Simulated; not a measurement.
The reference is ZrO2 (space group P4_2/nmc, No. 137; a = 3.584 Å, c = 5.177 Å).

Modification: cell and atoms relaxed at a pressure of 30 GPa.

Levels (PAW): PBEsol (420 eV, scalar-relativistic without spin-orbit coupling); r2SCAN (500 eV, no spin-orbit coupling).

The geometry is relaxed with PBEsol.

| Quantity | Result |
|---|---|
| PBEsol pressure | 29.99 GPa |
| PBEsol smallest direct gap | 3.81 eV |
| PBEsol lowest conduction level above the VBM at special points | Γ 3.73 eV; X 4.25 eV; M 4.40 eV; Z 4.48 eV |

With r2SCAN at the same geometry, the pressure goes up by 5.923 GPa to 35.92 GPa; the smallest direct gap rises by 0.63 eV, from 3.81 eV to 4.44 eV; the lowest conduction level above the VBM at special points changes from Γ 3.73 eV; X 4.25 eV; M 4.40 eV; Z 4.48 eV to Γ 4.37 eV; X 4.85 eV; M 5.02 eV; Z 5.11 eV.

Single points use the geometry relaxed with PBEsol. Their cutoffs differ, which shifts pressures a little. Load acts through the strain it causes; cell and atoms are relaxed under it. No phonon test of stability was made. Competing high-pressure phases were not computed. This is not the structure that ZrO2 has at room temperature and ambient pressure.
